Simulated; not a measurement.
# What tensor shear ε_xz = +3.65 % does to TiO2

Base system: TiO₂ in the anatase structure (space group I4_1/amd, No. 141; a = 3.7698 Å, c = 9.5518 Å). Axes: x, y, z lie along a, b, c of the conventional cell.

Now apply this change: a pure shear with ε_xz = ε_zx = 0.0365, atoms relaxed at fixed cell.

The values are results of PBEsol, PAW, 420 eV (scalar-relativistic without spin-orbit coupling), not measurements. Γ-centred 12×12×12 mesh, Fermi–Dirac width 0.05 eV.

| quantity | base | changed | shift |
|---|---|---|---|
| volume per atom | 11.31 Å³ | 11.30 Å³ | -0.015 Å³ |
| space group | I4_1/amd (No. 141) | C2/m (No. 12) | – |
| shortest interatomic distance | 1.928 Å | 1.923 Å | -0.005 Å |
| energy relative to the base (free energy F) | 0 meV/atom | +8.9 meV/atom | +8.9 meV/atom |
| pressure (mean of the normal stresses, compression positive) | 0.00 GPa | -0.38 GPa | -0.38 GPa |
| band gap | 2.11 eV | 2.13 eV | +0.02 eV |
| gap character | – | indirect, k = (0.083, 0.083, 1/3) in the run's primitive reciprocal basis → Γ | – |
| largest internal atomic displacement | – | 0.103 Å | – |
| stress (xx, yy, zz, yz, xz, xy; compression positive) | – | (0.17, -1.29, -0.02, 0.00, -3.47, 0.00) GPa | – |

The cells carry an imposed strain or load. Whether these cells are dynamically stable was not tested. The final runs are not spin-polarised. k-point labels follow each cell's own Brillouin zone.
